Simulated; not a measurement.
A 108-atom cell of Cl on the O site in anatase TiO2, charge +1, off equilibrium (a step of a relaxation). All values below come from PBE, PAW (plane waves to 420 eV). 2×2×2 shifted k-points, no spin polarisation. The relaxation began from host sites, with small random moves.

```
108
Lattice="11.396 0.000 0.000 0.000 11.396 0.000 0.000 0.000 9.701" Properties=species:S:1:pos:R:3 pbc="T T T"
Ti     0.020    -0.034    -0.119
Ti     0.000     2.198     2.494
Ti     1.923    -0.006     7.268
Ti     1.933     1.931     4.875
Cl     0.113    -0.004     2.216
O      0.002    -0.006     7.667
O     -0.002     1.917     0.491
O      0.003     1.933     4.471
O      1.890    -0.013     5.253
O      1.883     0.023     9.273
O      1.906     2.004     2.869
O      1.915     1.892     6.850
Ti    -0.003     3.798    -0.059
Ti     0.006     5.712     2.430
Ti     1.902     3.809     7.270
Ti     1.908     5.713     4.845
O      0.022     3.894     1.963
O      0.004     3.788     7.670
O     -0.008     5.700     0.390
O      0.005     5.702     4.426
O      1.906     3.806     5.267
O      1.900     3.802     9.262
O      1.900     5.696     2.841
O      1.906     5.694     6.847
Ti     0.002     7.580    -0.071
Ti    -0.046     9.201     2.540
Ti     1.910     7.596     7.264
Ti     1.967     9.510     4.862
O      0.027     7.510     1.967
O      0.004     7.592     7.664
O      0.014     9.480     0.464
O     -0.011     9.430     4.448
O      1.909     7.597     5.273
O      1.900     7.591     9.261
O      1.916     9.404     2.875
O      1.916     9.500     6.867
Ti     3.822    -0.005     0.014
Ti     3.795     1.924     2.421
Ti     5.699    -0.002     7.276
Ti     5.709     1.899     4.857
O      3.775    -0.005     1.992
O      3.805    -0.005     7.703
O      3.794     1.899     0.422
O      3.803     1.893     4.432
O      5.706     0.002     5.270
O      5.700    -0.003     9.285
O      5.694     1.899     2.846
O      5.703     1.895     6.855
Ti     3.805     3.799    -0.012
Ti     3.808     5.703     2.417
Ti     5.697     3.799     7.272
Ti     5.703     5.699     4.847
O      3.807     3.800     1.995
O      3.803     3.794     7.691
O      3.801     5.694     0.416
O      3.805     5.699     4.419
O      5.703     3.795     5.271
O      5.700     3.798     9.275
O      5.702     5.695     2.839
O      5.699     5.697     6.851
Ti     3.802     7.593    -0.009
Ti     3.786     9.489     2.424
Ti     5.698     7.592     7.268
Ti     5.728     9.499     4.855
O      3.810     7.593     1.992
O      3.804     7.593     7.691
O      3.782     9.493     0.412
O      3.814     9.502     4.439
O      5.702     7.598     5.270
O      5.699     7.600     9.277
O      5.694     9.498     2.847
O      5.707     9.500     6.852
Ti     7.601     0.004     0.008
Ti     7.574     1.905     2.418
Ti     9.466     0.009     7.264
Ti     9.502     1.927     4.840
O      7.613     0.005     1.998
O      7.593     0.002     7.704
O      7.603     1.904     0.422
O      7.606     1.901     4.421
O      9.490    -0.009     5.287
O      9.502    -0.013     9.289
O      9.515     1.960     2.869
O      9.492     1.899     6.867
Ti     7.597     3.805    -0.006
Ti     7.592     5.697     2.418
Ti     9.484     3.792     7.265
Ti     9.494     5.704     4.844
O      7.604     3.797     1.999
O      7.599     3.802     7.695
O      7.599     5.699     0.420
O      7.597     5.696     4.423
O      9.496     3.803     5.267
O      9.500     3.793     9.270
O      9.506     5.697     2.845
O      9.495     5.692     6.847
Ti     7.587     7.603    -0.005
Ti     7.573     9.482     2.425
Ti     9.486     7.585     7.271
Ti     9.507     9.501     4.889
O      7.594     7.593     2.003
O      7.597     7.595     7.696
O      7.597     9.490     0.427
O      7.602     9.499     4.415
O      9.485     7.595     5.271
O      9.502     7.601     9.264
O      9.499     9.423     2.840
O      9.492     9.492     6.863
```

Task: Which atoms (counted from 1) feel the largest forces, and how much energy is released by the end of this relaxation?

Result: 
```json
[
 {"atom": "Ti1", "Fx": "-0.30", "Fy": "-0.08", "Fz": "-0.72", "size (eV/Å)": "0.79"},
 {"atom": "Cl5", "Fx": "0.23", "Fy": "-0.08", "Fz": "0.72", "size (eV/Å)": "0.76"},
 {"atom": "Ti2", "Fx": "-0.08", "Fy": "0.54", "Fz": "0.53", "size (eV/Å)": "0.76"},
 {"atom": "Ti26", "Fx": "0.01", "Fy": "-0.60", "Fz": "0.21", "size (eV/Å)": "0.64"},
 {"atom": "Ti13", "Fx": "0.03", "Fy": "-0.07", "Fz": "-0.54", "size (eV/Å)": "0.54"},
 {"atom": "Ti14", "Fx": "-0.01", "Fy": "-0.16", "Fz": "0.50", "size (eV/Å)": "0.52"}
]
```
Relaxation lowers the energy by 0.46 eV.
